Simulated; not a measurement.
Consider the surface energy of the W(110) slab, the mean of its two faces. Reaction: 5 W (bcc) → cell A.

Cell A: a slab of W (bcc, Im-3m) cut along (110), 5 atoms, rhombic cell of 2.76 Å (7.2 Å²), symmetry Cmmm, 8.9 Å thick under 16 Å of vacuum, in-plane vectors held at the crystal's; planes from bottom to top: W × 5; all atoms within 0.5 Å of the crystal's sites, so no reconstruction; spin state with PBE: run without spin, k-point mesh 18×18×1.
```yaml
crystal:
  lattice:
    - [2.75717, 0.00000, 0.00000]
    - [0.91906, 2.59948, 0.00000]
    - [0.00000, 0.00000, 25.00487]
  atoms:
    - { symbol: W, position: [0.00000, 0.00000, 0.32290] }
    - { symbol: W, position: [0.50000, 0.50000, 0.40973] }
    - { symbol: W, position: [0.00000, 0.00000, 0.50000] }
    - { symbol: W, position: [0.50000, 0.50000, 0.59027] }
    - { symbol: W, position: [0.00000, 0.00000, 0.67710] }
```

Reference: W (bcc, Im-3m), 1 atom in the cell, a perfect crystal on lattice vectors that match the other cells'; spin state with PBE: run without spin, k-point mesh 18×18×20 on the run's own vectors.

All numbers come from an electronic-structure code, plane waves with PAW, the program's default PAW set, cutoff 420 eV, 500 eV for r2SCAN. The structures are at rest with PBE, within the held lattices; other levels are single points on them. Neutral cells; Fermi-Dirac smearing of at most 0.10 eV in the solids, energies taken to zero width. The lattices are those relaxed with PBE, so at other levels the solids can be strained, which adds to the spread. A dispersion term (D3(BJ), or D4 for r2SCAN) was computed beside these levels and is taken off wherever the name lacks it. Static lattices, no vibrational contributions. The structures are the rest points that the relaxations reached, not proven lowest. Spin-orbit coupling is left out. Values are for these cell sizes.

What value does r2SCAN give?

3.56 J/m², for 5 W (bcc) → cell A.

What do PBE+D3(BJ) and r2SCAN+D4 give, and how wide is the spread of these three levels?


```json
[
 {"Method": "PBE+D3(BJ)", "value (J/m²)": "4.14", "less r2SCAN": "0.58"},
 {"Method": "r2SCAN+D4", "value (J/m²)": "3.83", "less r2SCAN": "0.27"}
]
```

These three levels span 0.58 J/m², from r2SCAN (3.56) to PBE+D3(BJ) (4.14).
